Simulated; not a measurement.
The starting structures come from a database of crystals and need not be the phases stable at ambient conditions.

 Where the default PAW files enter, the runs use the earlier of the program's two default sets.

The decay constant κ of evanescent states in the gap governs leakage through a thin film.

Data:

```yaml
crystal:
  lattice:
    - [6.18782, 0.00000, 0.00000]
    - [1.64361, 5.96554, 0.00000]
    - [2.05420, -3.14876, 5.36880]
  atoms:
    - { symbol: Ca, position: [0.86336, 0.25446, 0.39110] }
    - { symbol: Ca, position: [0.13664, 0.74554, 0.60890] }
    - { symbol: H, position: [0.35903, 0.79373, 0.97028] }
    - { symbol: H, position: [0.64097, 0.20627, 0.02972] }
    - { symbol: H, position: [0.17655, 0.67069, 0.02972] }
    - { symbol: H, position: [0.82345, 0.32931, 0.97028] }
    - { symbol: C, position: [0.60393, 0.89607, 0.50000] }
    - { symbol: C, position: [0.39607, 0.10393, 0.50000] }
    - { symbol: Cl, position: [0.23803, 0.36833, 0.13030] }
    - { symbol: Cl, position: [0.76197, 0.63167, 0.86970] }
    - { symbol: O, position: [0.79118, 0.93910, 0.50726] }
    - { symbol: O, position: [0.20882, 0.06090, 0.49274] }
    - { symbol: O, position: [0.56816, 0.70156, 0.49274] }
    - { symbol: O, position: [0.43184, 0.29844, 0.50726] }
    - { symbol: O, position: [0.18604, 0.81396, 0.00000] }
    - { symbol: O, position: [0.81396, 0.18604, 0.00000] }
```

Space group of this cell: C2/m. The cell is taken as given; by r2SCAN its mean pressure is -3.4 GPa.

Transport runs along the normal of the first two printed cell vectors.

The gap is the functional's own, uncorrected, and κ follows it; spin-orbit coupling is left out. Mid-gap values are interpolated between the computed energies.

Problem. Compute, with r2SCAN, the band gap and the smallest decay constant κ at mid-gap.

Solution. Gap 4.02 eV on a 6×6×6 mesh; κ = 0.529 1/Å, at the zone centre.
